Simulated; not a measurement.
For ZrO2 (model structure, started from the polar ZrO2 type, Pca2₁, No. 29, 12 atoms in the cell), LDA (plane waves, PAW) gives:

| Property | Value |
|---|---|
| cohesive energy | 8.82 eV/atom |
| band gap | 3.90 eV |

Task: What does r²SCAN (plane waves, PAW) give for the same quantities?

Result: 
- cohesive energy: 7.52 eV/atom (decreases by 1.30 eV/atom)
- band gap: 4.41 eV (increases by 0.51 eV)

Changes are worked out from the printed values. Cohesive energies are against free, spin-polarised atoms. The Zr atom ended with 2 μB in LDA but 4 μB in r²SCAN (the real atom's ground state is a triplet, with two unpaired electrons), so the change in cohesive energy also holds this change of the atom's state.

Unless a cell is named, each level is at its own relaxed cell (LDA 10.96, r²SCAN 11.39 Å³/atom).

Levels without +SOC have no spin–orbit coupling; where heavier elements are present it shifts gaps, mostly down, and can invert bands. Density-functional gaps are differences of (generalised) Kohn–Sham levels.

The program's density-functional and Hartree–Fock values are scalar-relativistic unless marked +SOC, with PAW data made under PBE.

A model structure was made by putting elements into a prototype or built by hand; here it ended with the formula and space group of a phase in our tables.
